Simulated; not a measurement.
**AlB2: pressure −2 GPa**

The parent structure is AlB$_{2}$ (space group P6/mmm, No. 191; a = 2.998 Å, c = 3.264 Å).

Perturbation: a negative pressure, −2 GPa.

Method: PBEsol/PAW, without spin-orbit coupling. k-mesh 18×18×14 (Γ-centred); smearing 0.05 eV (Fermi–Dirac).

```tsv
quantity	base	changed	shift
volume per atom	8.47 Å³	8.56 Å³	+0.09 Å³
lattice parameter a	2.998 Å	3.007 Å	+0.009 Å
c/a ratio	1.089	1.091	+0.0026
shortest interatomic distance	1.731 Å	1.736 Å	+0.005 Å
enthalpy H = E + PV relative to the base's energy	–	-0.11 eV/atom	–
band gap	zero	zero	–
```

Final structure:

```xyz
3
Lattice="3.0067 0.0000 0.0000 -1.5034 2.6039 0.0000 0.0000 0.0000 3.2812" Properties=species:S:1:pos:R:3 pbc="T T T"
Al     0.0000     0.0000     0.0000
B      1.5034     0.8680     1.6406
B      0.0000     1.7359     1.6406
```

Load acts through the strain it causes; cell and atoms are relaxed under it. No phonon test of stability was made. All final runs are without spin polarisation. An odd electron count without spin: AlB2.
